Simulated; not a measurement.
The first run of each system starts from parallel moments on all its atoms from V to Ni; any other order comes from its own run or couplings.

## MnPt: ordering temperature by several functionals

Input:

```
CELL_PARAMETERS angstrom
      2.95072     0.00000     0.00000
      0.00000     2.95072     0.00000
      0.00000     0.00000     3.45371
ATOMIC_POSITIONS crystal
  Mn 0.00000 0.00000 0.00000
  Pt 0.50000 0.50000 0.50000
```

All levels run on one cell, taken as given. It is longer along a and shorter along c than measured MnPt (PBE stress: -6 GPa along a, 4 GPa along c, compression positive), so its shape may shift T; the pressures of the states tabled below differ: LDA -17, PBE -3, PBEsol -11 GPa.

All runs by the program (plane waves, PAW, no spin-orbit coupling). Each level starts from the same collinear signs and may move once to an order that its couplings favour. T is the Tyablikov value of a classical Heisenberg model on couplings at constrained moments; it is listed only where the order reached is stable and of the measured type (ferro-, ferri- or compensated antiferromagnetic; the pattern itself was not checked), and not for crystals whose measured order is non-collinear or of long period. Such a table is shown only for crystals where two levels or more reach the measured type.

| level; files and cutoff | largest site moment (μB, in a sphere of 0.41 times the shortest bond) | state reached | T (K) | rough cost of the first couplings against PBE (one kind of shared host) |
|---|---|---|---|---|
| LDA; default PAW set, 420 eV | 3.68 | antiferromagnetic (compensated), doubled cell, metal | 620 | within a factor of 2 |
| PBE; default PAW set, 420 eV | 3.79 | antiferromagnetic (compensated), doubled cell, metal | 650 | 1 |
| PBEsol; default PAW set, 420 eV | 3.77 | antiferromagnetic (compensated), doubled cell, metal | 660 | within a factor of 2 |

Task: How do these compare with the measured Néel temperature?

Result: Measured: 970 K (measured; V. Baltz, A. Manchon, M. Tsoi et al., Reviews of Modern Physics (2018), arXiv:1606.04284). LDA gives 0.64 times that; PBE gives 0.67 times that; PBEsol gives 0.69 times that. Classical moments lower the value against quantum spins, most for small spins.

The program is a code for electronic structure.
